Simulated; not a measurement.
Starting geometry of a relaxation of a model of amorphous Si$_{24}$O$_{51}$Ga$_{2}$, as a machine-learned potential (CHGNet) left it. It is a model cell: composition and starting density were chosen by hand, and all elements were melted together.

```yaml
crystal:
  lattice:
    - [10.47069, 0.00000, 0.00000]
    - [0.00000, 10.47069, 0.00000]
    - [0.00000, 0.00000, 10.47069]
  atoms:
    - { symbol: Si, position: [0.26703, 0.25279, 0.04368] }
    - { symbol: Si, position: [0.01383, 0.22253, 0.59346] }
    - { symbol: Si, position: [0.41504, 0.83569, 0.21678] }
    - { symbol: Si, position: [0.52584, 0.80845, 0.95328] }
    - { symbol: Si, position: [0.09502, 0.08803, 0.18047] }
    - { symbol: Si, position: [0.52745, 0.58319, 0.30412] }
    - { symbol: Si, position: [0.71426, 0.66494, 0.10015] }
    - { symbol: Si, position: [0.00952, 0.87780, 0.04726] }
    - { symbol: Si, position: [0.69862, 0.51878, 0.51714] }
    - { symbol: Si, position: [0.20421, 0.96522, 0.39302] }
    - { symbol: Si, position: [0.99438, 0.64355, 0.17325] }
    - { symbol: Si, position: [0.89153, 0.27834, 0.84138] }
    - { symbol: Si, position: [0.53472, 0.31757, 0.40714] }
    - { symbol: Si, position: [0.87363, 0.83630, 0.79772] }
    - { symbol: Si, position: [0.22007, 0.13594, 0.76349] }
    - { symbol: Si, position: [0.63508, 0.69862, 0.71710] }
    - { symbol: Si, position: [0.61330, 0.95454, 0.54550] }
    - { symbol: Si, position: [0.62406, 0.05289, 0.28469] }
    - { symbol: Si, position: [0.04311, 0.43077, 0.01015] }
    - { symbol: Si, position: [0.77200, 0.42246, 0.01503] }
    - { symbol: Si, position: [0.85171, 0.09614, 0.08749] }
    - { symbol: Si, position: [0.64579, 0.02988, 0.81528] }
    - { symbol: Si, position: [0.06489, 0.94941, 0.61967] }
    - { symbol: Si, position: [0.38487, 0.11977, 0.54518] }
    - { symbol: O, position: [0.62421, 0.16490, 0.88254] }
    - { symbol: O, position: [0.66565, 0.37054, 0.47508] }
    - { symbol: O, position: [0.14588, 0.24265, 0.67589] }
    - { symbol: O, position: [0.95166, 0.85491, 0.66428] }
    - { symbol: O, position: [0.52941, 0.94310, 0.87590] }
    - { symbol: O, position: [0.01764, 0.37006, 0.86863] }
    - { symbol: O, position: [0.15807, 0.87753, 0.51496] }
    - { symbol: O, position: [0.23406, 0.17904, 0.91003] }
    - { symbol: O, position: [0.10881, 0.99701, 0.05171] }
    - { symbol: O, position: [0.52899, 0.70352, 0.83450] }
    - { symbol: O, position: [0.91014, 0.39386, 0.08754] }
    - { symbol: O, position: [0.59718, 0.59027, 0.16719] }
    - { symbol: O, position: [0.95786, 0.16383, 0.17893] }
    - { symbol: O, position: [0.01297, 0.31668, 0.47143] }
    - { symbol: O, position: [0.00125, 0.07366, 0.54945] }
    - { symbol: O, position: [0.04232, 0.58354, 0.03538] }
    - { symbol: O, position: [0.29226, 0.89870, 0.28493] }
    - { symbol: O, position: [0.75603, 0.57270, 0.98436] }
    - { symbol: O, position: [0.36018, 0.11576, 0.69884] }
    - { symbol: O, position: [0.46929, 0.43920, 0.33101] }
    - { symbol: O, position: [0.52862, 0.94277, 0.23221] }
    - { symbol: O, position: [0.22178, 0.17478, 0.17212] }
    - { symbol: O, position: [0.76977, 0.36907, 0.86840] }
    - { symbol: O, position: [0.85152, 0.54248, 0.51993] }
    - { symbol: O, position: [0.87362, 0.94268, 0.08957] }
    - { symbol: O, position: [0.65745, 0.79529, 0.03830] }
    - { symbol: O, position: [0.78247, 0.95647, 0.83695] }
    - { symbol: O, position: [0.56056, 0.19195, 0.31719] }
    - { symbol: O, position: [0.89308, 0.24039, 0.69234] }
    - { symbol: O, position: [0.14324, 0.99971, 0.74662] }
    - { symbol: O, position: [0.46750, 0.99234, 0.50619] }
    - { symbol: O, position: [0.04292, 0.56154, 0.29558] }
    - { symbol: O, position: [0.66822, 0.35412, 0.10376] }
    - { symbol: O, position: [0.98179, 0.81395, 0.90842] }
    - { symbol: O, position: [0.87807, 0.16066, 0.94665] }
    - { symbol: O, position: [0.42706, 0.70194, 0.29809] }
    - { symbol: O, position: [0.08045, 0.00782, 0.31116] }
    - { symbol: O, position: [0.62971, 0.55763, 0.65211] }
    - { symbol: O, position: [0.06028, 0.78298, 0.15911] }
    - { symbol: O, position: [0.77936, 0.71630, 0.77304] }
    - { symbol: O, position: [0.84020, 0.67449, 0.19159] }
    - { symbol: O, position: [0.41572, 0.27895, 0.05526] }
    - { symbol: O, position: [0.64675, 0.05338, 0.66050] }
    - { symbol: O, position: [0.26152, 0.09848, 0.45333] }
    - { symbol: O, position: [0.70728, 0.09940, 0.15450] }
    - { symbol: O, position: [0.61607, 0.80979, 0.60449] }
    - { symbol: O, position: [0.18290, 0.38368, 0.05425] }
    - { symbol: O, position: [0.44168, 0.26194, 0.51809] }
    - { symbol: O, position: [0.63494, 0.61362, 0.41103] }
    - { symbol: O, position: [0.69497, 0.98942, 0.41233] }
    - { symbol: O, position: [0.40876, 0.80550, 0.06012] }
    - { symbol: Ga, position: [0.57474, 0.23321, 0.02871] }
    - { symbol: Ga, position: [0.97271, 0.47359, 0.42290] }
```

These are PBE, scalar-relativistic without spin-orbit coupling (plane waves to 420 eV, PAW) values and carry that method's errors. Sampling: the zone centre alone; Fermi-Dirac width 0.02 eV; no spin polarisation. The cell may change its shape at fixed volume.

Bonds are counted up to Si-Si 2.60 Å, Si-O 1.90 Å, Si-Ga 2.56 Å, O-O 1.58 Å, O-Ga 2.26 Å, Ga-Ga 2.68 Å. Two cations that share two anions don't count as bonded, nor two that share one unless they lie closer than Si-Si 2.38 Å, Si-Ga 2.49 Å, Ga-Ga 2.61 Å.

**Question.** What does the relaxation do?

**Answer.** The energy falls by 14 meV/atom in 23 steps, and the largest force component goes from 0.28 to 0.014 eV/Å. The run converged. Stress components of up to 3.5 GPa stay. Mean coordination at one set of cut-offs (metal atoms count anions alone where O, N, F or Cl are present): Si 4.00 to 4.00, O 2.00 to 2.00, Ga 3.00 to 3.00.

**Question.** Which 12 atoms move most, and how (Å, apart from the cell's own change and a common shift)?

**Answer.** 
| atom | dx | dy | dz |
|---|---|---|---|
| O66 | -0.26 | 0.68 | -0.92 |
| Ga76 | -0.40 | 0.44 | -0.51 |
| O54 | -0.68 | 0.35 | -0.10 |
| O60 | 0.49 | -0.02 | 0.52 |
| O32 | -0.41 | 0.43 | -0.33 |
| O28 | -0.50 | 0.32 | -0.20 |
| O41 | 0.15 | -0.45 | 0.38 |
| Si1 | -0.14 | 0.36 | -0.41 |
| O61 | 0.45 | -0.12 | -0.31 |
| O46 | 0.33 | 0.03 | -0.45 |
| O43 | -0.42 | -0.36 | 0.05 |
| O75 | 0.17 | -0.30 | 0.42 |
